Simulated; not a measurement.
# MoP (0 0 1) on wurtzite GaN (0 0 1) (film strained to the substrate, started from cuts of the bulks and a machine-learned relaxation)

A periodic stack without vacuum, MoP (0 0 1) on wurtzite GaN (0 0 1) (film strained to the substrate, started from cuts of the bulks and a machine-learned relaxation): substrate slab Ga6N6, film Mo3P3, surface cells [[0, -1], [1, 0]] and [[0, -1], [1, 0]], film strained by -0.7 and -0.7 %, outermost planes N/Ga and P/Mo as cut, which need not be the usual terminations and can put a slab off its formula.

The start was prepared with a machine-learned potential, and the result is one local minimum, with the in-plane cell held and forces under 0.04 eV/Å; the film can end far from its bulk form.

The numbers are results of PBE (plane waves to 420 eV, PAW), not measurements. Spin–orbit coupling is left out; the runs are not spin-polarised; PBE gaps are too small against experiment. Its k-point mesh 11×11×1, Fermi–Dirac width 0.05 eV.

* **interface area**: 9.0 Å²
* **period**: 26.17 Å
* **gaps between the outermost planes at the two interfaces**: 2.39 and 2.10 Å
* **Ga–Mo contacts across the interfaces within 1.22 times the sum of covalent radii**: 3, mean 3.30 Å
* **Mo–N contacts across the interfaces within 1.22 times the sum of covalent radii**: 1, mean 2.10 Å
* **Ga–P contacts across the interfaces within 1.22 times the sum of covalent radii**: 1, mean 2.39 Å
* **estimate of the barrier**: withheld, since the two interfaces are unlike
* **slope of the mean potential energy in the substrate**: -2.8 MV/cm × e

```xyz
18
Lattice="3.2182 -0.0005 0.0493 1.6087 2.7864 0.0986 -0.4074 1.1529 26.2112" Properties=species:S:1:pos:R:3 pbc="T T T"
Ga     3.4813     2.1583     1.7898
Ga     1.8316     1.1599     4.3687
N      3.4503     2.1055     3.7824
N      1.8820     1.2463     1.1163
Ga     3.4002     2.0188     7.0371
Ga     1.7509     1.0203     9.6066
N      3.3696     1.9659     9.0192
N      1.8011     1.1071     6.3512
Ga     3.3192     1.8783    12.2750
Ga     1.6693     0.8786    14.8581
N      3.2883     1.8245    14.2599
N      1.7201     0.9667    11.5891
Mo     1.6064     2.6270    18.8496
P      3.2393     3.5973    17.3421
Mo     1.5566     2.5408    22.0592
P      3.1899     3.5117    20.5334
Mo     1.5075     2.4558    25.2291
P      3.1393     3.4242    23.7927
```
